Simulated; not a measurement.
Base system: CrI₃ in the BiI3 type structure (space group R-3, No. 148; a = 6.656 Å, c = 18.622 Å (hexagonal axes); ferromagnetic; layered, stacked along the Cartesian z axis).

Computed with PBEsol-D3(BJ) (PAW, scalar-relativistic without spin-orbit coupling), earlier PAW set.

One change was made to it. Results:

The band gap drops by 0.13 eV, from 0.94 eV to 0.81 eV; the smallest direct gap falls by 0.056 eV, from 1.06 eV to 1.01 eV; the c/a ratio falls by 0.023 (2.798 → 2.775); the density grows by 0.32 g/cm³ (6.03 g/cm³ → 6.35 g/cm³).

### Question
What was done to the base?
A. pressure 1.5 GPa
B. pressure 0.7 GPa
C. pressure 0.3 GPa

### Answer
A, pressure 1.5 GPa. For comparison, the band gap in the other runs: pressure 0.3 GPa gives 0.93 eV; pressure 0.7 GPa gives 0.88 eV.

The magnetic state is the one reached from the starting moments; the real material's order can differ, and small cells can't hold many antiferromagnetic ones. With I present, leaving out spin-orbit coupling can change the band edges. Load acts through the strain it causes; cell and atoms are relaxed under it. Stability against distortions was not tested.
